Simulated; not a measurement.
The reference is TiB2 (space group P6/mmm, No. 191; a = 3.017 Å, c = 3.185 Å).

Method: PBEsol, no spin-orbit coupling.

Before the change:

- Pressure = 0.0 GPa

Perturbation: the cell is scaled by 0.9914 in all directions; the atoms relax in the strained cell.

Task: Estimate the effect on the energy relative to the base.

Result: The energy grows by 4.8 meV/atom.

Task: What does the calculation give for the pressure after the change?

Result: The pressure (mean of the normal stresses, compression positive) goes from zero to 7.3 GPa.

The mesh was chosen for an insulator and is coarse for the gapless case. No phonon test of stability was made. The final runs are not spin-polarised.
